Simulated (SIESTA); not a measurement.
# How far to go with the k-point mesh: Hf (P-3m1, 2 atoms in the cell)

```
CELL_PARAMETERS angstrom
      1.60298    -2.77643     0.00000
      1.60298     2.77643     0.00000
      0.00000     0.00000     5.07525
ATOMIC_POSITIONS crystal
  Hf 0.33333 0.66667 0.25985
  Hf 0.66667 0.33333 0.75000
```

Level of theory: GGA PBE, numerical atomic orbitals DZP, PseudoDojo PBE standard norm-conserving potentials (rewritten from UPF to PSML) (SIESTA 5.4.2).

Base settings: XC.functional = GGA; XC.authors = PBE; potentials = PseudoDojo PBE standard; PAO.BasisSize = DZP; PAO.EnergyShift = 0.005 Ry; MeshCutoff = 400 Ry; kgrid.MonkhorstPack = 6 6 3; OccupationFunction = FD; ElectronicTemperature = 0.1 eV; MaxSCFIterations = 150.

Only quantities that move along the ladder and can be compared are tabulated.

Core times come from one kind of shared machine, to one figure; runs under 30 s give none.

The starting cell has typed, rounded lattice constants, without a prior relaxation at this level. Its lattice was rescaled by up to half a per cent. One atom was moved a little off its site on purpose. Values carry the incompleteness of an atom-centred basis. Without a gap this mesh is coarse (it stands for a supercell whose shortest vector is 15 Å).

```csv
kgrid.MonkhorstPack,free energy less the last step's (meV/atom),pressure (GPa),largest difference of a force vector from the last step's (eV/Å),core time / last (rough)
2 2 1,-465.74,-3.18,0.126,–
2 2 2,-397.20,-9.12,0.347,0.3
3 3 2,-20.43,-1.20,0.074,–
4 4 3,20.85,0.05,0.015,–
6 6 3,17.87,-0.03,0.009,–
6 6 4,8.12,-0.39,0.034,–
8 8 4,-4.36,-0.72,0.009,–
9 9 5,-0.63,-0.60,0.005,0.4
11 11 6,-0.04,-0.46,0.001,0.4
14 14 8,0.02,-0.52,0.001,0.6
17 17 9,-0.08,-0.52,0.000,0.6
19 19 10,0.00,-0.52,0.000,1
```

Coarsest kgrid.MonkhorstPack that holds the pressure within 0.1 GPa of the last step, with all finer ones: 9 9 5, at about 0.4 of the last step's time; the step before is off by 0.20 GPa.

Coarsest kgrid.MonkhorstPack that holds the free energy within 1 meV/atom of the last step, with all finer ones: 9 9 5, at about 0.4 of the last step's time; the step before is off by 4.4 meV/atom.

Coarsest kgrid.MonkhorstPack that holds the forces within 0.02 eV/Å of the last step, with all finer ones: 8 8 4; the step before is off by 0.034 eV/Å.
